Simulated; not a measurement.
For Ni3Ge (Pm-3m, No. 221, 4 atoms in the cell; start mp-21008), PBE-D3(BJ) (PAW) gives:

| Quantity | Value |
|---|---|
| lattice constant a | 3.536 Å |
| formation enthalpy | -0.342 eV/atom |

Q: What does r²SCAN+rVV10 (PAW) give for the same quantities?

A: 
- lattice constant a: 3.521 Å (falls by 0.4 %)
- formation enthalpy: -0.264 eV/atom (moves by +0.078 eV/atom)

Changes are worked out from the printed values.

Unless a cell is named, each level is at its own relaxed cell (PBE-D3(BJ) 11.05, r²SCAN+rVV10 10.91 Å³/atom).

The crystal itself was run without spin with PBE-D3(BJ), r²SCAN+rVV10; a magnetic state was not tried in these runs.

Caveats: the relaxation could not lower the start's symmetry, so the cell can be a saddle point above a distorted one (PBE-D3(BJ), r²SCAN+rVV10). The program's density-functional and Hartree–Fock values are scalar-relativistic unless marked +SOC, with PAW data made under PBE.

A start named mp-… is a Materials Project structure, which need not be a measured phase.

The program is an electronic-structure code.
